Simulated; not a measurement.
```xyz
32
Lattice="-4.5212 4.5208 4.5194 4.5212 -4.5209 4.5195 4.5212 4.5209 -4.5195" Properties=species:S:1:pos:R:3 pbc="T T T"
Al     4.5145     2.2537    -2.2588
Ga     4.5145     0.0003    -0.0217
Ga     4.5281    -2.2674     2.2584
Ga     2.2745     4.5209    -2.2597
Ga     0.0071    -0.0016     0.0071
Ga     2.2614     2.2512    -0.0074
Ga     2.2464     0.0000     2.2597
Ga     4.5281     2.2674     2.2610
Ga     2.2614    -2.2513     4.5269
Ga    -0.0067     4.5205     0.0217
Al    -0.0068     2.2672     2.2588
Ga     2.2468     4.5208     2.2597
Ga     0.0071     0.0015     4.5123
Ga     2.2595     2.2558     4.5266
Al    -2.2468     4.5208     2.2597
Ga    -2.2618     2.2650     4.5122
N      1.0991    -1.1661     3.3612
N      5.6499     1.1219     1.1240
N      1.1287     3.3990    -1.1240
N     -1.0988     1.1616     3.3646
N      1.0991     1.1660     1.1583
N      3.3876     3.3940     1.1240
N      3.3920     1.1266     3.3908
N     -3.3575     3.4287     3.3608
N     -1.1335     3.3894     1.1918
N      1.1037     5.6875     1.1548
N      1.1037     3.3542     3.3646
N      3.3876    -3.3940     3.3954
N      1.1637     1.0921     5.6780
N      3.4224     3.3592    -3.3646
N      3.3877     1.1315    -1.1919
N      3.3920    -1.1266     1.1286
```

The mixing enthalpy is taken against the end members in the zinc blende type (which need not be the stable form of AlN and GaN), relaxed in the same cell and mesh.

Calculation: PBE (plane waves to 420 eV, PAW). Scalar-relativistic, without spin–orbit coupling; PBE gaps are too small against experiment. Its k-point mesh 3×3×3, Fermi–Dirac width 0.01 eV.

Problem. Give the composition and order of this alloy cell, and its volume, bond lengths, mixing enthalpy and gap.

Solution. A 32-atom cell of (Al,Ga)N started in the zinc blende structure, site fractions Al 0.188, Ga 0.812, short-range order -0.09 in the first shell of the mixed sites (0 is random, a negative value favours unlike neighbours), space group C2 at the end.
The volume per atom is 11.55 Å³ and the Ga–N bonds is 1.969 Å on average, from 1.961 to 1.981 (52). The Al–N bonds is 1.910 Å on average, from 1.907 to 1.915 (12) and the mixing enthalpy per site of the mixed sublattice is 3 meV. The departure of the mean lattice parameter from Vegard's line is under 0.15 %, inside the noise of the relaxations and the PBE gap over the mesh and listed points off it comes out as 1.95 eV.
